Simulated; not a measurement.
cubic perovskite SrTiO3, (001) cell, strained to SrTiO3 +2.0% (untilted and non-polar, as the cell's symmetry holds it, where a distortion can lie lower; held in plane at the lattice of SrTiO3 strained by +2 %): strain +2.00 and +2.00 % in plane, -1.18 % along the normal after relaxing.

```
CELL_PARAMETERS angstrom
      4.01520     0.00000     0.00000
      0.00000     4.01520     0.00000
      0.00000     0.00000     3.88994
ATOMIC_POSITIONS crystal
  Sr 0.00000 0.00000 0.00000
  O  0.50000 0.50000 0.00000
  Ti 0.50000 0.50000 0.50000
  O  0.50000 0.00000 0.50000
  O  0.00000 0.50000 0.50000
```

Methods: PBE (plane waves to 420 eV, PAW); r2SCAN (plane waves to 500 eV, PAW); PBE with spin-orbit coupling (plane waves to 420 eV, PAW); HSE06 (plane waves to 420 eV, PAW); HSE06 with spin-orbit coupling (plane waves to 420 eV, PAW). Geometries and values that name no level are of the first. Values not marked SOC have no spin–orbit coupling; the runs are not spin-polarised; PBE gaps are too small against experiment. Its k-point mesh 8×8×8, Fermi–Dirac width 0.01 eV. HSE06 ran on meshes of its own (5×5×5, 4×4×4); its edges and gaps are taken over the mesh and over extra points off it, mostly where PBE has its edges.

All levels ran on one geometry.

| level | mesh | gap (eV) | valence edge over the mean potential (eV) | conduction edge (eV) |
|---|---|---|---|---|
| PBE | 8×8×8 | 1.74 | 5.59 | 7.33 |
| r2SCAN | 8×8×8 | 2.10 | 5.26 | 7.36 |
| HSE06 | 5×5×5 | ? | ? | ? |
| PBE+SOC | 8×8×8 | 1.73 | 5.60 | 7.33 |
| HSE06+SOC | 4×4×4 | ? | ? | ? |

Task: Fill in the missing entries.

Result: 
- HSE06, gap (eV): 3.17
- HSE06, valence edge over the mean potential (eV): 4.57
- HSE06, conduction edge (eV): 7.74
- HSE06+SOC, gap (eV): 3.15
- HSE06+SOC, valence edge over the mean potential (eV): 4.58
- HSE06+SOC, conduction edge (eV): 7.73
